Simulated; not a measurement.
Consider a (110) superlattice of 7 layers of GaSb and 7 of InAs (both in the zinc blende type), in-plane lattice that of GaSb; the cell holds Ga7Sb7In7As7; the substrate's cell, relaxed on its own mesh, departs from cubic by 0.3 %.

Calculation: PBE (plane waves to 420 eV, PAW). Scalar-relativistic, without spin–orbit coupling; with elements this heavy it can move edges by tenths of an eV. Its k-point mesh 7×5×1, Fermi–Dirac width 0.01 eV.

### Question
Predict its period and gap.

### Answer
period: 30.67 Å
in-plane lattice vector: 4.400 Å
strain of bulk InAs held on this lattice, in plane and along the normal: +0.57 and +0.23 %, then -0.22 %
PBE gap of the superlattice over the mesh and listed points off it: under 0.05 eV
